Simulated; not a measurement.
Most stable of the computed structures of the (111)B surface of zinc-blende InSb (Sb plane on top) against the chemical potentials. Δμ(H) counts from half an H2 molecule at 0 K; Δμ(In) runs from -0.25 eV (Sb-rich) to 0 (In-rich), a span set by the bulk's formation energy. Candidates: 2x2 In adatom at T1 [spin, 0.2 μB a cell]; 2x2 In adatom at H3; 2x2 with 3 H on 4 top atoms; 2x2 with 3 In adatoms at T4 (started as an In trimer, which broke up); 2x2 with 1 H on 4 top atoms; 2x2 Sb adatom at T4; 2x2 Sb adatom at H3 (3 In–Sb bonds broke); relaxed from the ideal Sb-terminated 1x1 (like top atoms buckled by 1.1 Å) [spin start, no net moment]; 2x2 with 2 H on 4 top atoms [spin start, no net moment]; 2x2 Sb vacancy; H on every top atom [spin start, no net moment]. Reservoirs: In: tetragonal indium, Sb: rhombohedral Sb. These are constructed structures in small cells; real faces may alloy, dewet or reconstruct in larger ones, and not all known structures of the face are among them. Slabs of about 16 Å with all that they carry, Fermi-Dirac smearing of 0.025 eV. Bottom of the slabs: H caps. Relaxed from the named starts with such symmetry as they have, on meshes of like density; energies extrapolated to zero smearing; no spin-orbit coupling, no U. Spin-polarised runs, if any, are marked in brackets, and their order is one that fits the cell; the others ran without spin.

Calculation: PBE (plane waves to 420 eV, PAW).

```csv
Δμ(H) (eV),Δμ(In) = -0.25 eV,Δμ(In) = -0.19 eV,Δμ(In) = -0.12 eV,Δμ(In) = -0.06 eV,Δμ(In) = 0.00 eV
-2.0,2x2 Sb adatom at T4,2x2 In adatom at H3,2x2 In adatom at H3,2x2 with 3 In adatoms at T4,2x2 with 3 In adatoms at T4
-1.5,2x2 Sb adatom at T4,2x2 In adatom at H3,2x2 In adatom at H3,2x2 with 3 In adatoms at T4,2x2 with 3 In adatoms at T4
-1.0,2x2 Sb adatom at T4,2x2 In adatom at H3,2x2 In adatom at H3,2x2 with 3 In adatoms at T4,2x2 with 3 In adatoms at T4
-0.5,2x2 Sb adatom at T4,2x2 In adatom at H3,2x2 In adatom at H3,2x2 with 3 In adatoms at T4,2x2 with 3 In adatoms at T4
0.0,2x2 with 3 H on 4 top atoms,2x2 with 3 H on 4 top atoms,2x2 with 3 H on 4 top atoms,2x2 with 3 H on 4 top atoms,2x2 with 3 H on 4 top atoms
```
